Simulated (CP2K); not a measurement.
**Short convergence ladders for BAs (F-43m, 2 atoms in the cell)**

```yaml
crystal:
  lattice:
    - [3.36983, 0.00000, 0.00000]
    - [1.68491, 2.91836, 0.00000]
    - [1.68491, 0.97279, 2.75145]
  atoms:
    - { symbol: B, position: [0.00000, 0.00000, 0.00000] }
    - { symbol: As, position: [0.25000, 0.25000, 0.25000] }
```

Base method: CP2K with PBE, GPW, DZVP-MOLOPT-SR-GTH basis, GTH-PBE potentials (GTH_POTENTIALS).

Base settings: CUTOFF = 400 Ry; REL_CUTOFF = 50 Ry; SMEAR/METHOD = FERMI_DIRAC; ELECTRONIC_TEMPERATURE = 232.09 K; KPOINTS/SCHEME = MONKHORST-PACK 4 4 4; GAMMA_CENTERED = T; XC_FUNCTIONAL = PBE; B/BASIS_SET = DZVP-MOLOPT-SR-GTH-q3; B/POTENTIAL = GTH-PBE-q3; As/BASIS_SET = DZVP-MOLOPT-SR-GTH-q5.

Core times come from one kind of shared machine, to one figure; runs under 30 s give none.

**Zone-centre phonons against the mesh**

In this ladder: EPS_SCF = 1e-08; SMEAR/METHOD = default; ELECTRONIC_TEMPERATURE = default; EXTRAPOLATION = USE_GUESS; DX = 0.01 bohr. Moved along: GAMMA_CENTERED.

Frequencies are those of the unrelaxed cell, without the LO-TO term of polar crystals.

Only quantities that move along the ladder and can be compared are tabulated.

| KPOINTS/SCHEME | highest zone-centre frequency (cm⁻¹) |
|---|---|
| MONKHORST-PACK 3 3 3 | 745.2 |
| MONKHORST-PACK 5 5 5 | 711.4 |
| MONKHORST-PACK 6 6 6 | 708.3 |
| MONKHORST-PACK 7 7 7 | 707.1 |
| MONKHORST-PACK 9 9 9 | 706.4 |
| MONKHORST-PACK 11 11 11 | 706.3 |

Coarsest KPOINTS/SCHEME that holds the highest zone-centre frequency within 1 cm⁻¹ of the last step, with all finer ones: MONKHORST-PACK 7 7 7; the step before is off by about 2 cm⁻¹.

**The size of the supercell around a displaced atom**

On BAs (F-43m, 4 atoms in the cell), and larger cells.

In each step one B atom is moved by 0.02 angstrom along a cubic axis (the direction a + b − c of the two-atom cell above, not its Cartesian z). Steps: 2 x 1 x 1 supercell; 2 x 2 x 1 supercell; then 2 x 2 x 2, 3 x 2 x 2 and 3 x 3 x 2. The mesh is thinned in proportion up to 16 atoms (2 2 2 there) and stays at 2 2 2 for 24 and 36 atoms. The last two steps thus also sample k-space more finely along the tripled axes, and their changes are not due to size alone.

Only quantities that move along the ladder and can be compared are tabulated.

```csv
atoms,largest change of a force by the displacement (eV/Å),core time / last (rough)
4,0.3610,–
8,0.3796,0.2
16,0.3560,0.4
24,0.3508,0.6
36,0.3475,1
```

Smallest size that holds the largest change of a force by the displacement within 0.005 eV/Å: not settled: the last two steps still differ by 0.0033 eV/Å, over half the tolerance, so the ladder does not show it.

On the base run: the starting cell has typed, rounded lattice constants, without a prior relaxation at this level. Its lattice was rescaled by up to half a per cent. Values carry the incompleteness of an atom-centred basis. In the base run, with a pressure of about 5 GPa the cell is away from its equilibrium volume at this level.
